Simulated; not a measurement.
The structure below was relaxed with PBEsol, scalar-relativistic without spin-orbit coupling.

```xyz
12
Lattice="3.5805 0.0000 0.0000 0.0000 3.5798 5.1742 0.0000 -3.5798 5.1742" Properties=species:S:1:pos:R:3 pbc="T T T"
Zr     0.0000     1.7890     2.5872
Zr     0.0000    -1.7890     2.5872
Hf     1.7903     0.0000    10.3439
Zr     1.7903     0.0000     5.1781
O      0.0000     0.0000     1.5422
O      0.0000     0.0000     6.7191
O      0.0000     0.0000     9.3164
O      0.0000     0.0000     4.1306
O      1.7903    -1.7961     6.2120
O      1.7903     1.7961     6.2120
O      1.7903    -1.8007     3.6306
O      1.7903     1.8007     3.6306
```

Problem. Find the space group and the Wyckoff positions.

Solution. Space group Amm2 (No. 38); a = 3.5805 Å, b = 7.1596 Å, c = 10.3483 Å, α = β = γ = 90.00°

```
atom  site  symmetry       x       y       z
----  ----  --------  ------  ------  ------
Zr      4d       m..  0.0000  0.2499  0.2500
Hf      2b       mm2  0.5000  0.5000  0.4996
Zr      2b       mm2  0.5000  0.5000  0.0004
O       2a       mm2  0.0000  0.0000  0.1490
O       2a       mm2  0.0000  0.0000  0.6493
O       2a       mm2  0.0000  0.0000  0.9003
O       2a       mm2  0.0000  0.0000  0.3992
O       4e       m..  0.5000  0.2491  0.1003
O       4e       m..  0.5000  0.2515  0.3508
```

Problem. Describe the coordination.

Solution. The crystal has 24 atoms in its conventional cell. Conventional cell: a = 3.581 Å, b = 7.160 Å, c = 10.348 Å, α = β = γ = 90.00°. Zr1 is coordinated by 4 O at 2.072 Å and 4 O at 2.363–2.372 Å. Hf is coordinated by 4 O at 2.064 Å and 4 O at 2.353–2.366 Å. Zr2 is coordinated by 4 O at 2.072 Å and 4 O at 2.362–2.374 Å. O1 has 2 Zr at 2.072 Å and 2 Hf at 2.366 Å (tetrahedral). O2 has 2 Zr at 2.072 Å and 2 Zr at 2.362 Å (tetrahedral). O3 sees 2 Hf at 2.064 Å and 2 Zr at 2.372 Å (tetrahedral). O4 sees 2 Zr at 2.074 Å and 2 Zr at 2.363 Å (tetrahedral). O5 is surrounded by 1 Hf at 2.066 Å and 1 Zr at 2.072 Å and 2 Zr at 2.368 Å (tetrahedral). 1 further independent sites are not listed. (Neighbours: up to the widest gap in distance over summed covalent radii, below 1.35, at either atom; cation-cation and far metal-metal contacts left out.)

Each cell is one ordered arrangement of few atoms, which overstates ordering effects compared with a random alloy. Spin-orbit coupling, missing from the scalar runs, can matter with Hf. Whether these cells are dynamically stable was not tested. The cell was made from ZrO2 by this change: x(Hf) = 0.25, 12 atoms, Amm2.
